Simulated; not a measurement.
Effective masses and thermopower of AlP (R3m)

Consider the following.

```yaml
crystal:
  lattice:
    - [0.04150, 2.73738, 2.73738]
    - [2.73738, 0.04150, 2.73738]
    - [2.73738, 2.73738, 0.04150]
  atoms:
    - { symbol: Al, position: [0.00119, 0.00119, 0.00119] }
    - { symbol: P, position: [0.24881, 0.24881, 0.24881] }
```

All values below come from PBE with spin-orbit coupling, rigid bands (plane waves, PAW). Condition of this run: biaxial stress in (111) of 2.8 GPa (compression positive) (the target of the relaxation). Cell: cell and atoms relaxed with PBEsol, then loaded as said.

The band gap is 1.45 eV, the electron conductivity mass (300 K, dilute) comes out as 0.34 mₑ and the hole conductivity mass (300 K, dilute) is 0.61 mₑ. The effective density of states N_c (300 K) is 1.8e19 cm⁻³. The effective density of states N_v (300 K) comes out as 2.9e19 cm⁻³ and the density-of-states mass, electrons comes out as 0.80 mₑ. The density-of-states mass, holes is 1.11 mₑ and the Seebeck coefficient, n-type 1e19 cm⁻³, 300 K comes out as -266 μV/K. The best n-type power factor at 300 K for τ = 10 fs (best axis; densities from 1e16 to 1e21 cm⁻³ tried, whether or not they can be reached) is 8.1 μW/(cm·K²) at 1e20 cm⁻³ and the Seebeck coefficient, p-type 1e19 cm⁻³, 300 K is 354 μV/K.

Rigid bands; masses and Seebeck coefficients take one relaxation time τ for all states and one kind of carrier; polarons and phonon drag are left out. Geometry: cell and atoms relaxed with PBEsol.
